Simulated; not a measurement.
A (12,3) carbon nanotube, stretched and compressed along its axis from its relaxed period of 6.525 Å, atoms relaxed at each length.

Level of theory: PBE (plane waves to 420 eV, PAW). Mesh 1×1×12. No spin polarisation. Isolated but for its images some 11 Å away. An idealised model, rolled from the flat sheet. It keeps the symmetry and period of its start, so it need not be a minimum against all distortions. Buckling under compression is shut out by symmetry and the short period. Energies are free energies at a Fermi–Dirac width of 0.05 eV, from the unstrained cell.

```tsv
strain (%)	energy (meV a period)	axial force (nN)	PBE gap (eV)
-3.0	?	?	?
-1.5	?	?	?
0.0	0	-0.01	near 0
+1.5	+504	+16.33	not determined
+3.0	+1975	+31.64	0.31
+6.0	+7543	+58.70	0.62
```

### Question
Fill in the missing entries.

### Answer

- -3.0, energy (meV a period): +2171
- -3.0, axial force (nN): -36.50
- -3.0, PBE gap (eV): 0.36
- -1.5, energy (meV a period): +529
- -1.5, axial force (nN): -17.53
- -1.5, PBE gap (eV): 0.19
